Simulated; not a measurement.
**What biaxial strain +2.50 %, plane normal [001], relaxed out of plane does to BN**

The reference is BN in the zinc blende structure (space group F-43m, No. 216; a = 3.606 Å). Axes: x, y, z lie along the cube axes.

Modification: biaxial strain +2.50 %, plane normal [001], relaxed out of plane (Cartesian); in-plane vectors clamped, the third vector and the atoms free.

Computed with PBEsol/PAW, scalar-relativistic without spin-orbit coupling. Settings: 16×16×16 k-points, 0.05 eV Fermi–Dirac smearing.

The volume per atom grows by 0.225 Å³ to 6.08 Å³ and the energy goes up by 19 meV/atom. The pressure (mean of the normal stresses, compression positive) goes from zero to -135.7 kbar and the band gap falls by 0.654 eV, from 4.30 eV to 3.64 eV. The gap character comes out as indirect, Γ → M and the smallest direct gap shrinks by 0.554 eV to 8.25 eV. The electron mass changes from 0.89 mₑ along k, 0.29 mₑ across (at X) to 0.85 mₑ along k, 0.30 mₑ across (at X) and the hole mass amounts to 0.51 mₑ (at Γ). The valence-band top at Γ (three highest levels, from the VBM) goes from 0.00, 0.00, 0.00 eV to 0.00, -0.33, -0.33 eV and the valley order (the lowest conduction-band minima on the path, energy above the VBM, named in the base's zone) becomes X along [001] 3.64 eV; X along [100] 4.25 eV (base: X along ⟨100⟩ 4.30 eV). The out-of-plane strain comes out as -1.16 % and the ratio −ε⊥/ε∥ is 0.47. The mean in-plane stress (compression positive) amounts to -20.4 GPa.

Masses are band curvatures over ±0.01 Å⁻¹ around the edge. Along k means along the line from Γ to the band edge. No phonon test of stability was made. Labels are those of the standard path for the cell's own space group.
